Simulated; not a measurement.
Starting structure for the (100) surface of germanium, 1 pair of surface atoms bonded, P on one of 2 surface atoms (three bonds, no cap there), H on every dangling bond elsewhere (bottom of the slab: built like the top, H on every dangling bond, free).

```
CELL_PARAMETERS angstrom
      8.14587     0.00000     0.00000
      0.00000     4.07294     0.00000
      0.00000     0.00000    32.00000
ATOMIC_POSITIONS crystal
  Ge 0.34679 0.00000 0.29750
  Ge 0.65321 0.00000 0.29750
  Ge 0.25000 0.50000 0.34250
  Ge 0.75000 0.50000 0.34250
  Ge 0.50000 0.50000 0.38750
  Ge 0.00000 0.50000 0.38750
  Ge 0.50000 0.00000 0.43250
  Ge 0.00000 0.00000 0.43250
  Ge 0.75000 0.00000 0.47750
  Ge 0.25000 0.00000 0.47750
  Ge 0.75000 0.50000 0.52250
  Ge 0.25000 0.50000 0.52250
  Ge 0.00000 0.50000 0.56750
  Ge 0.50000 0.50000 0.56750
  Ge 0.00000 0.00000 0.61250
  Ge 0.50000 0.00000 0.61250
  Ge 0.25000 0.00000 0.65750
  Ge 0.75000 0.00000 0.65750
  P  0.34679 0.50000 0.70250
  Ge 0.65321 0.50000 0.70250
  H  0.29356 0.00000 0.25035
  H  0.70644 0.00000 0.25035
  H  0.70644 0.50000 0.74965
```

Calculation: PBE (plane waves to 420 eV, PAW).

Slab: 23 atoms, 16.0 Å thick at the start with caps and adatoms; k 4x7x1, smearing 0.025 eV, dipole-corrected; 4 atoms held, the rest relaxed; start symmetry kept, larger cells not searched; no spin, no spin-orbit, no U. Held atoms (counted from 1): 9, 10, 11, 12.

Question: Which atoms move most when this structure relaxes, how far, and what energy is gained?

Answer: the energy falls by 0.96 eV. It is one candidate, not shown to be the stable structure of the face. Moves over a fifth of the largest (Å, atoms counted from 1):

```csv
atom,Δx,Δy,Δz
H23,-0.19,0.00,-0.24
Ge20,-0.20,0.00,-0.22
H21,-0.12,0.00,0.22
H22,0.12,0.00,0.22
Ge17,0.19,0.00,-0.02
Ge1,-0.01,0.00,0.17
Ge2,0.02,0.00,0.17
Ge16,0.03,0.00,-0.17
Ge18,-0.17,0.00,0.03
Ge15,-0.01,0.00,0.16
P19,-0.13,0.00,-0.10
Ge5,0.00,0.00,0.13
Ge3,0.11,0.00,0.00
Ge4,-0.11,0.00,0.00
Ge6,0.00,0.00,-0.11
Ge13,0.00,0.00,0.09
Ge14,0.00,0.00,-0.09
Ge7,0.00,0.00,0.07
Ge8,0.00,0.00,-0.07
```

Path of the relaxation:

```
step  E − E_final (eV)  largest force component (eV/Å)
----  ----------------  ------------------------------
1                0.963                           1.802
2                0.115                           0.355
3                0.011                           0.290
4                0.001                           0.087
5                0.000                           0.012
6                0.000                           0.012
```
